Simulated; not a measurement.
**Ag under a change: tensor shear ε_xy = +1.14 %**

Take Ag in the fcc (Cu type) structure (space group Fm-3m, No. 225; a = 4.148 Å; relaxed with 0.1 eV smearing) as the base. Axes: x, y, z lie along the cube axes.

It is then changed as follows: tensor shear ε_xy = +1.14 % (engineering shear γ = 0.0228); the atoms relax in the strained cell.

Level of theory: PBE, spin-orbit coupling left out. Γ-centred 27×27×27 mesh, Fermi–Dirac width 0.1 eV.

```csv
quantity,base,changed,shift
volume per atom,17.85 Å³,17.84 Å³,-0.002 Å³
space group,Fm-3m (No. 225),Immm (No. 71),–
shortest interatomic distance,2.933 Å,2.900 Å,-0.033 Å
energy relative to the base (free energy F),0 meV/atom,+1.1 meV/atom,+1.1 meV/atom
"pressure (mean of the normal stresses, compression positive)",0.0 GPa,0.1 GPa,+0.1 GPa
band gap,zero,zero,–
"stress (xx, yy, zz, yz, xz, xy; compression positive)",–,"(0.1, 0.1, 0.0, 0.0, 0.0, -0.9) GPa",–
```

Cost of the whole job for the changed cell (relaxation, final SCF and bands): about 60 core-seconds (a rough figure).

Whether these cells are dynamically stable was not tested.
